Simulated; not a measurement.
DFT, PBE, plane waves, the program's default PAW files: Al(111) slab of 24 layers, 1x1, C adatom, atoms displaced (Al24C), unrelaxed, 25 atoms. Basis and mesh were picked for this test and aren't claimed converged.

```
Quantity                                                   Value
------------------------------  --------------------------------
cell                            2.86, 2.86, 75.38 Å; 90, 90, 60°
distance to the nearest atom                      2.06 to 2.86 Å
task                                                single point
k mesh                                                   10×10×1
hamiltonian.xc                                               pbe
kind of files                                                paw
scf.occupations.method                               fermi_dirac
scf.occupations.width                                     0.1 eV
output.forces                                               true
binding of workers (--pin)                                   off
k-point pools (--kpoint-pools)                                 1
memory maximum (--max-ram)                                  8GiB
accuracy                                        medium (default)
basis.precision                                   auto (default)
basis.xc_grid                                        2 (default)
scf.eigensolver.kind                              auto (default)
scf.convergence.dr2_threshold                    1e-07 (default)
scf.lower_state_search                           light (default)
k-points after symmetry                                       52
bands at the start                                            63
electrons                                                     76
plane waves at Γ                                           10499
cutoff (eV)                                                  420
FFT grid                                               20×20×512
symmetry operations                                            1
```

Settings of this run: scf.mixing.algorithm = auto, scf.mixing.preconditioner = none; 4 threads.

```
iteration  dr2 (eV)      Hψ
---------  --------  ------
1            1.68e3   21437
2            3.93e5  156734
3            1.37e5   77726
4            1.94e5   93038
5            7.73e4   71774
6            1.34e4   52866
7            6.31e3   21555
8            8.46e3   44715
9            2.43e2   17628
10           3.37e1    6011
11           1.37e0    5052
12          3.23e-1    3691
13           9.54e0    3739
14          9.61e-1    3452
…                 …       …
34          4.74e-5    3058
35          3.07e-4    3424
36          4.16e-3    2994
37          3.37e-3    3013
38          4.87e-4    3000
39          5.17e-4    3030
40          8.81e-5    3098
41          3.86e-5    3012
…                 …       …
59          7.63e-6    3133
60          3.69e-7    2982
61          1.24e-6    2991
62          4.54e-7    3018
63          1.03e-7    3040
64          5.77e-7   29886
65          1.78e-7    2982
66          8.27e-8    8461
```

It converged after 66 SCF iterations.

Question: Which change of one setting makes this cycle converge in far fewer steps?

Answer: Several could match; the one computed here: scf.mixing.preconditioner = auto (default) (8 SCF iterations), all else kept. The other changes of this size gave: scf.mixing.preconditioner = kerker (46, but much of that run's work was direct minimisation, so this isn't a count for Kerker mixing alone). In the run with auto the program took: scf.mixing.algorithm MSR1, scf.mixing.preconditioner LDOS, scf.eigensolver.kind band_cg, --slots 4. The change moves the result by: energy under 0.001 meV/atom, forces (largest component) 0.055 meV/Å. Counts are of single runs.

Keys are those of the program.
